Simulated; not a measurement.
We consider rock-salt LaN, described by RPBE (plane waves, PAW).

From the output:

```
Crystal: 2 atoms, lattice volume = 38.227 Å³
Basis set: ecut = 520 eV, 965 PW (Γ), exchange–correlation on 60×60×60 points (8 copies of the dense FFT grid, shifted against one another)
Bands: 12, of which v1, the nominal top of the filled ones, is band 8 counted from 1 (7 counted from 0)
Symmetry: 48 space group operations
Space group: Fm-3m (ITA 225), of the structure as read, at distance tolerance 3.4e-5 Å
k-points: 72 of 1728
Functional: x = rpbe, c = pbe(β = 0.06672455060314922)
SCF iter   1: F=—  HF=-6647.799767 eV  |F-HF|=—  |Δ(HF+E_count)|=         —  Δρ=2.60e-3  dr2=3.47e-3
SCF iter   2: F=—  HF=-6647.800163 eV  |F-HF|=—  |Δ(HF+E_count)|=   3.96e-4  Δρ=3.33e-3  dr2=4.42e-3
  ...
SCF iter   6: F=—  HF=-6647.799461 eV  |F-HF|=—  |Δ(HF+E_count)|=   8.99e-7  Δρ=4.51e-6  dr2=4.78e-9
SCF iter   7: F=-6647.799461 eV  HF=-6647.799461 eV  |F-HF|=2.09e-11  |Δ(HF+E_count)|=   5.31e-9  Δρ=3.66e-7  dr2=3.72e-11
SCF 1 converged in 7 iterations: F = -6647.799461 eV  dr2 = 3.72e-11
SCF converged after 7 iterations
Free energy (F): -6647.799461 eV
Internal energy: -6647.799460 eV  (E = F + TS)
E sigma→0 (E₀):  -6647.799460 eV
Fermi energy:    11.434754 eV
--- Forces (eV/Å), atoms counted from 1 ---
  atom   1  La    -0.00000000     0.00000000     0.00000000
  atom   2  N      0.00000000    -0.00000000    -0.00000000
--- Stress (GPa, compression-positive) ---
        0.000728      -0.000000       0.000000
       -0.000000       0.000728       0.000000
        0.000000       0.000000       0.000728
  P = ⅓ Tr σ = 0.0007 GPa (0.007 kbar)
```

Q: Write an input file that could have produced this run (the log leaves some choices open).

A: One answer among several that fit: 
Input:
```yaml
crystal:
  lattice:
    - [0.0, 2.6737011307, 2.6737011307]
    - [2.6737011307, 0.0, 2.6737011307]
    - [2.6737011307, 2.6737011307, 0.0]
  atoms:
    - { symbol: La, position: [0.0, 0.0, 0.0] }
    - { symbol: N, position: [0.5, 0.5, 0.5] }
basis:
  ecutwfc: 520
  ecutrho_ratio: 4
  xc_grid: 2
kpoints:
  mp_grid: { grid: [12, 12, 12] }
  band_path:
    path:
      - [0.0, 0.0, 0.0]
      - [0.041667, 0.0, 0.041667]
      - [0.083333, 0.0, 0.083333]
      - [0.125, 0.0, 0.125]
      - [0.166667, 0.0, 0.166667]
      - [0.208333, 0.0, 0.208333]
      - [0.25, 0.0, 0.25]
      - [0.291667, 0.0, 0.291667]
      - [0.333333, 0.0, 0.333333]
      - [0.375, 0.0, 0.375]
      - [0.416667, 0.0, 0.416667]
      - [0.458333, 0.0, 0.458333]
      - [0.5, 0.0, 0.5]
      - [0.541667, 0.083333, 0.541667]
      - [0.583333, 0.166667, 0.583333]
      - [0.625, 0.25, 0.625]
      - [0.375, 0.375, 0.75]
      - [0.34375, 0.34375, 0.6875]
      - [0.3125, 0.3125, 0.625]
      - [0.28125, 0.28125, 0.5625]
      - [0.25, 0.25, 0.5]
      - [0.21875, 0.21875, 0.4375]
      - [0.1875, 0.1875, 0.375]
      - [0.15625, 0.15625, 0.3125]
      - [0.125, 0.125, 0.25]
      - [0.09375, 0.09375, 0.1875]
      - [0.0625, 0.0625, 0.125]
      - [0.03125, 0.03125, 0.0625]
      - [0.05, 0.05, 0.05]
      - [0.1, 0.1, 0.1]
      - [0.15, 0.15, 0.15]
      - [0.2, 0.2, 0.2]
      - [0.25, 0.25, 0.25]
      - [0.3, 0.3, 0.3]
      - [0.35, 0.35, 0.35]
      - [0.4, 0.4, 0.4]
      - [0.45, 0.45, 0.45]
      - [0.5, 0.5, 0.5]
      - [0.5, 0.46875, 0.53125]
      - [0.5, 0.4375, 0.5625]
      - [0.5, 0.40625, 0.59375]
      - [0.5, 0.375, 0.625]
      - [0.5, 0.34375, 0.65625]
      - [0.5, 0.3125, 0.6875]
      - [0.5, 0.28125, 0.71875]
      - [0.5, 0.25, 0.75]
      - [0.5, 0.2, 0.7]
      - [0.5, 0.15, 0.65]
      - [0.5, 0.1, 0.6]
      - [0.5, 0.05, 0.55]
    npoints: 1
hamiltonian:
  xc: rpbe
  dispersion: none
  pseudopotentials: { kind: paw }
scf:
  occupations: { method: fermi_dirac, width: 0.01 }
  convergence: { dr2_threshold: 0.0000000002 }
output:
  forces: true
  stress: true
  eigenvalues: true
  write_bands: true
```

The PAW data were made under PBE.
